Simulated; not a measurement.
Electronic density of states of amorphous IGZO (In₉Ga₉Zn₉O₃₆), density 5.90 g/cm³, on a 2×2×2 Γ-centred mesh with a Gaussian width of 0.1 eV; energies count from the Fermi level, whose place inside the gap is arbitrary. Cell and mesh are small, so fine structure isn't converged. All values below come from PBE, scalar-relativistic without spin-orbit coupling (plane waves to 420 eV, PAW). Sampling: a 2×2×2 Γ-centred mesh; Fermi-Dirac width 0.02 eV; no spin polarisation. At PBE the levels at the filled edge of the gap are localised (band-tail or defect states), and the nearest spread-out levels lie 0.9 eV apart at the zone centre.

A CHGNet melt-quench gave the starting glass, which DFT then relaxed. O atoms were pushed apart under 1.9 Å during the dynamics, to hinder bonds among them. The hot cell started wider than the set density and was brought back towards it in steps. It is the lowest in DFT energy of 2 quenches. It is a model cell: composition and starting density were chosen by hand, and all elements were melted together. No dispersion term was used. Its density started from a set value of 5.90 and ended at 5.90 g/cm³. The simulated quench (nominally 210 K/ps over its main leg) is rapid and tends to freeze in more defects than a deposited or slowly cooled glass has. One small periodic cell is one sample of the glass; other quenches scatter about these values. The volume was held where the preparation left it, at a PBE pressure of -0.4 GPa (tension). Stress components on the final sampling reach 2.1 GPa. Cycles of charging lowered its energy after that relaxation.

(E - EF (eV), states/(eV atom)): (-12.00, 0.00); (-11.90, 0.00); (-11.80, 0.00); (-11.70, 0.00); (-11.60, 0.00); (-11.50, 0.00); (-11.40, 0.00); (-11.30, 0.00); (-11.20, 0.00); (-11.10, 0.00); (-11.00, 0.00); (-10.90, 0.00); (-10.80, 0.00); (-10.70, 0.00); (-10.60, 0.00); (-10.50, 0.00); (-10.40, 0.00); (-10.30, 0.00); (-10.20, 0.00); (-10.10, 0.00); (-10.00, 0.00); (-9.90, 0.00); (-9.80, 0.00); (-9.70, 0.00); (-9.60, 0.00); (-9.50, 0.00); (-9.40, 0.00); (-9.30, 0.00); (-9.20, 0.00); (-9.10, 0.00); (-9.00, 0.00); (-8.90, 0.00); (-8.80, 0.00); (-8.70, 0.00); (-8.60, 0.00); (-8.50, 0.00); (-8.40, 0.00); (-8.30, 0.00); (-8.20, 0.00); (-8.10, 0.00); (-8.00, 0.00); (-7.90, 0.00); (-7.80, 0.00); (-7.70, 0.00); (-7.60, 0.00); (-7.50, 0.00); (-7.40, 0.00); (-7.30, 0.00); (-7.20, 0.00); (-7.10, 0.00); (-7.00, 0.02); (-6.90, 0.16); (-6.80, 0.34); (-6.70, 0.36); (-6.60, 0.34); (-6.50, 0.40); (-6.40, 0.47); (-6.30, 0.49); (-6.20, 0.53); (-6.10, 0.56); (-6.00, 0.68); (-5.90, 0.78); (-5.80, 0.73); (-5.70, 0.73); (-5.60, 0.84); (-5.50, 0.95); (-5.40, 1.15); (-5.30, 1.41); (-5.20, 1.46); (-5.10, 1.34); (-5.00, 1.23); (-4.90, 1.17); (-4.80, 1.13); (-4.70, 0.95); (-4.60, 0.80); (-4.50, 0.71); (-4.40, 0.61); (-4.30, 0.63); (-4.20, 0.61); (-4.10, 0.62); (-4.00, 0.68); (-3.90, 0.65); (-3.80, 0.66); (-3.70, 0.63); (-3.60, 0.57); (-3.50, 0.62); (-3.40, 0.65); (-3.30, 0.66); (-3.20, 0.58); (-3.10, 0.56); (-3.00, 0.63); (-2.90, 0.69); (-2.80, 0.74); (-2.70, 0.75); (-2.60, 0.72); (-2.50, 0.73); (-2.40, 0.68); (-2.30, 0.67); (-2.20, 0.72); (-2.10, 0.78); (-2.00, 0.84); (-1.90, 0.86); (-1.80, 0.84); (-1.70, 0.83); (-1.60, 0.87); (-1.50, 0.96); (-1.40, 0.95); (-1.30, 0.91); (-1.20, 0.86); (-1.10, 0.86); (-1.00, 0.88); (-0.90, 0.76); (-0.80, 0.69); (-0.70, 0.72); (-0.60, 0.60); (-0.50, 0.25); (-0.40, 0.15); (-0.30, 0.12); (-0.20, 0.03); (-0.10, 0.00); (0.00, 0.00); (0.10, 0.00); (0.20, 0.01); (0.30, 0.02); (0.40, 0.01); (0.50, 0.00); (0.60, 0.00); (0.70, 0.00); (0.80, 0.00); (0.90, 0.00); (1.00, 0.00); (1.10, 0.00); (1.20, 0.00); (1.30, 0.00); (1.40, 0.02); (1.50, 0.05); (1.60, 0.05); (1.70, 0.06); (1.80, 0.04); (1.90, 0.03); (2.00, 0.05); (2.10, 0.05); (2.20, 0.06); (2.30, 0.07); (2.40, 0.04); (2.50, 0.06); (2.60, 0.09); (2.70, 0.09); (2.80, 0.07); (2.90, 0.05); (3.00, 0.05); (3.10, 0.07); (3.20, 0.09); (3.30, 0.12); (3.40, 0.15); (3.50, 0.14); (3.60, 0.16); (3.70, 0.16); (3.80, 0.15); (3.90, 0.17); (4.00, 0.19); (4.10, 0.24); (4.20, 0.22); (4.30, 0.23); (4.40, 0.24); (4.50, 0.22); (4.60, 0.25); (4.70, 0.26); (4.80, 0.28); (4.90, 0.31); (5.00, 0.28); (5.10, 0.30); (5.20, 0.33); (5.30, 0.31); (5.40, 0.29); (5.50, 0.31); (5.60, 0.32); (5.70, 0.29); (5.80, 0.32); (5.90, 0.32); (6.00, 0.31); (6.10, 0.33); (6.20, 0.30); (6.30, 0.29); (6.40, 0.27); (6.50, 0.27); (6.60, 0.31); (6.70, 0.27); (6.80, 0.24); (6.90, 0.29); (7.00, 0.32); (7.10, 0.33); (7.20, 0.34); (7.30, 0.35); (7.40, 0.34); (7.50, 0.40); (7.60, 0.40); (7.70, 0.36)

The level gap on this mesh is 0.58 eV; the broadening fills part of it in the curve.
